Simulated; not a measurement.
ZnSe (model structure, started from the BeO type, P4₂/mnm, No. 136, 8 atoms in the cell) was calculated with r²SCAN (plane waves, PAW).

Run with plane-wave cutoff 560 eV, 6×6×10 k mesh (along the axes of the cell as run), Fermi–Dirac smearing 0.01 eV, scalar-relativistic PAW data made under PBE.

Cell (relaxed at this level):

```cif
data_Se4Zn4
_chemical_formula_sum 'Zn4 Se4'
_space_group_name_H-M_alt 'P42/mnm'
_space_group_IT_number 136
_space_group_name_Hall '-P 4n 2n'
_cell_length_a 6.88893
_cell_length_b 6.88893
_cell_length_c 4.02819
_cell_angle_alpha 90.000
_cell_angle_beta 90.000
_cell_angle_gamma 90.000
loop_
_atom_site_label
_atom_site_type_symbol
_atom_site_symmetry_multiplicity
_atom_site_Wyckoff_symbol
_atom_site_fract_x
_atom_site_fract_y
_atom_site_fract_z
_atom_site_occupancy
Zn1 Zn 4 g 0.17344 0.17344 0.50000 1
Se1 Se 4 f 0.31263 0.31263 0.00000 1
```

**Question.** What does this level give for the band gap and bulk modulus B0?

**Answer.** 
* **band gap**: 2.01 eV (on the SCF k mesh)
* **bulk modulus B0**: 59.0 GPa

Note: the bulk modulus is −V dP/dV from two relaxed cells at ±2 % in volume; the relaxation could raise the start's symmetry but not lower it, so the cell can be a saddle point.

Spin–orbit coupling is not included.

Computed values are for the static lattice.

The result took very roughly 9 core-minutes.

A model structure was made by putting elements into a prototype or built by hand; it is no filed structure, need not be a known phase, and can be a saddle point held by its symmetry.
